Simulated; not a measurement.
Output of an unnamed-code run (abridged):

```
WARN basis.ecutwfc = 420 eV, the default
WARN dft: RAYON_NUM_THREADS=1 ignored (pool sized by the plan → 1); use --threads N
Pseudopotentials: kind: paw
Pseudopotential: Si, paw, valence charge 4
Pseudopotential: Ni, paw, valence charge 18
Pseudopotential: Y, paw, valence charge 11
Crystal: 5 atoms, lattice volume = 80.102 Å³
Basis set: ecut = 420 eV, 1573 PW (Γ), exchange–correlation on 80×80×80 points (8 copies of the dense FFT grid, shifted against one another)
Bands: 36, of which v1, the nominal top of the filled ones, is band 28 counted from 1 (27 counted from 0)
Symmetry: 16 space group operations
Space group: I4/mmm (ITA 139), of the structure as read, at distance tolerance 4.3e-5 Å
Magnetic group: BNS 139.531 (UNI 1191), of the structure as read, at distance tolerance 4.3e-5 Å
k-points: 28 of 216
PAW frozen core: Si, regenerated for the run's functional, and the local potential with it
PAW frozen core: Ni, regenerated for the run's functional, and the local potential with it
PAW frozen core: Y, regenerated for the run's functional, and the local potential with it
Initial density: superposition of atomic densities (chi_scale 0.1, normalization cell, long waves kept (reshape's long-wave potential 0.00 eV rms))
Starting moments: Σ|m| = 4 μB on 2 of 5 sites
Initial wavefunctions: pseudopotential atomic-orbital guess
Eigensolver: davidson
Functional: x = pbesol(κ = 0.804, μ = 0.12345679012345678), c = pbesol(β = 0.046)
SCF iter   1: F=—  HF=-16653.786456 eV  |F-HF|=—  |Δ(HF+E_count)|=         —  Δρ=1.50e-1 (↑1.50e-1 ↓2.96e-2)  dr2=1.17e1  dr2_m=4.97e0  M=1.513 μB ∫|m|=1.797 μB  β_m=0.30  ethr=3.10e-3  ⟨swp⟩=5.8  Hψ=7762  notcnv=0
Mixer restart at iter 1: flushing history
all-band conjugate gradients solve this SCF's bands
preconditioner: auto → Kerker (q_TF=auto, 2.563 Å⁻¹)
spin=Collinear: Kerker preconditioning applied to the charge; magnetization (m = ρ↑ − ρ↓) channel mixes plain (no charge-response kernel on spin).
SCF iter   2: F=—  HF=-16649.732216 eV  |F-HF|=—  |Δ(HF+E_count)|=    4.05e0  Δρ=1.07e-1 (↑6.82e-2 ↓1.07e-1)  dr2=8.85e-1  dr2_m=5.54e0  M=0.807 μB ∫|m|=1.006 μB  β_m=0.39  ethr=3.10e-3  ⟨swp⟩=2.8  Hψ=4568  notcnv=0  defer=45
   [... lines left out ...]
SCF iter  10: F=—  HF=-16652.408536 eV  |F-HF|=—  |Δ(HF+E_count)|=   2.83e-7  Δρ=2.87e-5 (↑2.87e-5 ↓7.43e-6)  dr2=4.42e-7  dr2_m=2.04e-7  M=0.000 μB ∫|m|=0.000 μB  β_m=0.96  ethr=1.38e-8  ⟨swp⟩=2.0  Hψ=2559  notcnv=0  defer=80
SCF iter  11: F=—  HF=-16652.408536 eV  |F-HF|=—  |Δ(HF+E_count)|=  5.75e-10  Δρ=6.13e-6 (↑5.95e-6 ↓6.13e-6)  dr2=1.11e-7  dr2_m=1.64e-11  M=0.000 μB ∫|m|=0.000 μB  β_m=0.98  ethr=8.04e-10  ⟨swp⟩=1.8  Hψ=2559  notcnv=0  defer=80
SCF iter  12: F=—  HF=-16652.408536 eV  |F-HF|=—  |Δ(HF+E_count)|=   9.80e-9  Δρ=3.30e-6 (↑3.19e-6 ↓3.30e-6)  dr2=2.53e-8  dr2_m=5.53e-12  M=-0.000 μB ∫|m|=0.000 μB  β_m=0.87  ethr=2.01e-10  ⟨swp⟩=1.9  Hψ=2534  notcnv=0  defer=80
SCF iter  13: F=-16652.408536 eV  HF=-16652.408536 eV  |F-HF|=1.64e-8  |Δ(HF+E_count)|=   2.63e-9  Δρ=2.49e-6 (↑2.49e-6 ↓2.44e-6)  dr2=1.77e-8  dr2_m=1.18e-12  M=-0.000 μB ∫|m|=0.000 μB  ethr=4.60e-11  ⟨swp⟩=7.2  Hψ=7210  notcnv=0
SCF 1 converged in 13 iterations: F = -16652.408536 eV  dr2 = 1.77e-8
WARN: the starting moments were not kept: the SCF closed with an absolute magnetisation of 1.9e-6 μB, where they sum to 4 μB in size (2 sites) …
SCF converged after 13 iterations
Magnetization: -0.0000 μB (27.5000 up, 27.5000 down)
Absolute magnetization: 0.0000 μB (∫|ρ↑−ρ↓|, with the PAW one-centre terms)
Spin contamination: 0.0000 ħ² per cell (⟨S²⟩ above its minimum at these occupations)
Per-site moments (μB) at R_I (Å): [(-4.951838557904121e-8, 0.9651174774016852), (-4.951838557620279e-8, 0.9651174774016854), (-6.288795675524211e-7, 0.9651174774016852), (-6.288795674997213e-7, 0.9651174774016852), (-7.629213085503493e-8, 1.2921593519450516)]
Free energy (F): -16652.408536 eV
Harris-Foulkes:  -16652.408536 eV  (|F-HF|=1.64e-8)
Internal energy: -16652.308246 eV  (E = F + TS)
E sigma→0 (E₀):  -16652.358391 eV
Entropy (-TS):   -0.100290 eV (-20.058 meV/atom)
Fermi energy:    12.187609 eV
--- Per-component energies (eV) ---
  E_band       = -816.869431
  E_kinetic    = 954.060629
  E_local      = -10437.908293  (includes V_loc(G=0)·N_el)
  E_nonlocal   = 1375.508756
  E_hartree    = 4458.170162
  E_xc         = -451.897477
  E_vxc        = -512.983288  (∫ρ·V_xc dr)
  E_paw        = -6963.657316  (= ΣΔE_a)
  E_vpaw       = -1111.871306  (= ΣTr[D̂ρ^β])
  E_aug_tail   = 0.001035  (compensation charges beyond the density's cutoff)
  E_ewald      = -5587.192215
  E_core_change = 0.606472  (= ΣΔE_core)
  E_smearing   = -0.100290  (= −TS)
  E_closure    = -0.000000  (closes the sum)
   [... lines left out ...]
--- Stress (GPa, compression-positive) ---
      -11.537963      -0.000000       0.000000
       -0.000000     -11.537963       0.000000
        0.000000      -0.000000     -11.450726
  P = ⅓ Tr σ = -11.5089 GPa (-115.089 kbar)
  The stress holds the Pulay correction. Without it, at fixed plane waves, as pw.x and ABINIT print it: P = -11.5366 GPa
--- Band table (eV; the first three rows and the last of 56) ---
  k-point 0 ↑: bands = ["-90.7116", "-90.7093", "-51.2745", "-51.2679", "-51.2579", "-51.2528", "-51.2512", "-51.2496", "-30.0610", "-10.0987", "-10.0915", "-10.0861", "2.0688", "5.4583", "7.3694", "8.5026", "8.9302", "9.1128", "9.4943", "9.5692", [...]
  k-point 1 ↑: bands = ["-90.7108", "-90.7100", "-51.2757", "-51.2701", "-51.2558", "-51.2517", "-51.2506", "-51.2503", "-30.0561", "-10.1407", "-10.1335", "-10.0871", "3.0720", "5.4403", "7.1169", "7.6048", "8.7997", "9.2884", "9.5496", "9.6524", [...]
  k-point 2 ↑: bands = ["-90.7104", "-90.7104", "-51.2762", "-51.2762", "-51.2511", "-51.2511", "-51.2498", "-51.2498", "-30.0536", "-10.1603", "-10.1571", "-10.0819", "3.5378", "5.5508", "7.0937", "7.1024", "8.9691", "9.3841", "9.6435", "9.7407", [...]
  k-point 27 ↓: bands = ["-90.7118", "-90.7091", "-51.2725", "-51.2724", "-51.2533", "-51.2532", "-51.2530", "-51.2494", "-30.0620", "-10.1137", "-10.0928", "-10.0593", "3.1035", "3.2477", "7.8274", "8.9677", "8.9934", "9.0831", "9.4527", "9.5495", [...]
```

The structure:

```
CELL_PARAMETERS angstrom
     -2.02483     2.02483     4.88435
      2.02483    -2.02483     4.88435
      2.02483     2.02483    -4.88435
ATOMIC_POSITIONS crystal
  Si 0.37000 0.37000 0.00000
  Si 0.63000 0.63000 0.00000
  Ni 0.75000 0.25000 0.50000
  Ni 0.25000 0.75000 0.50000
  Y  0.00000 0.00000 0.00000
```
Moments meant for the start (each program seeds them in its own way; μB, in the order of the atoms Si Si Ni Ni Y): 0.0 0.0 2.0 2.0 0.0.

Question: Write an input that gives this output.

Answer: Other spellings and defaults could give the same log, and not every line can be read from it. The input that was run (DFT, PBEsol, plane waves, default PAW files made with PBE):

Unnamed-code input:
```yaml
# Y(SiNi)2
crystal:
  lattice:
    - [-2.024831, 2.024831, 4.884348]
    - [2.024831, -2.024831, 4.884348]
    - [2.024831, 2.024831, -4.884348]
  atoms:
    - { symbol: Si, position_ang: [-0.000000, 0.000000, 3.614418] }
    - { symbol: Si, position_ang: [-0.000000, 0.000000, 6.154278] }
    - { symbol: Ni, position_ang: [0.000000, 2.024831, 2.442174], spin: 2.0 }
    - { symbol: Ni, position_ang: [2.024831, 0.000000, 2.442174], spin: 2.0 }
    - { symbol: Y, position_ang: [0.000000, 0.000000, 0.000000] }
kpoints:
  mp_grid:
    grid: [6, 6, 6]
    shift: [0.5, 0.5, 0.5]
hamiltonian:
  xc: pbesol
  pseudopotentials:
    kind: paw
magnetization:
  spin_polarized: true
scf:
  occupations:
    method: fermi_dirac
    width: 0.1
output:
  forces: true
  eigenvalues: true
  stress: true
```

The starting cell comes from a database of published, mostly measured structures (it also holds non-ambient and calculated ones), without a prior relaxation at this level. Its lattice was rescaled by a random factor within 2.5 % of one. The starting moments vanished: the run ended non-magnetic, which need not be the lowest state. The program warned that a starting moment was not kept. With a pressure of about -12 GPa the cell is away from its equilibrium volume at this level. The unnamed code's pressure includes its estimate of the finite-basis (Pulay) stress.

The unnamed code is a first-principles code.
